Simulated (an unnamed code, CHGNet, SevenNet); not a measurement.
# Volume per atom of AgSbTe2 (R-3m, No. 166, 4 atoms in the cell; start mp-12360) at several levels of theory

No measured value is used here.

```tsv
level (code)	value (Å³/atom)
CHGNet 0.3.0	28.65
CHGNet-r²SCAN	28.45
SevenNet-l3i5	28.73
LDA (unnamed code)	…
PBE (unnamed code)	28.64
PBEsol (unnamed code)	…
PBE-D3(BJ) (unnamed code)	27.17
```

What belongs in the gaps?


- LDA (unnamed code), value (Å³/atom): 26.21
- PBEsol (unnamed code), value (Å³/atom): 26.94

CHGNet 0.3.0, CHGNet-r²SCAN, SevenNet-l3i5, LDA, PBE, PBEsol, PBE-D3(BJ): the relaxation could not lower the start's symmetry, so the cell can be a saddle point above a distorted one. The unnamed code's density-functional and Hartree–Fock values are scalar-relativistic unless marked +SOC, with PAW data made under PBE.

Machine-learned potentials (CHGNet 0.3.0, CHGNet-r²SCAN, SevenNet-l3i5) are trained on DFT data: a solid inside that data is no test of them.

A start named mp-… is a Materials Project structure, which need not be a measured phase.
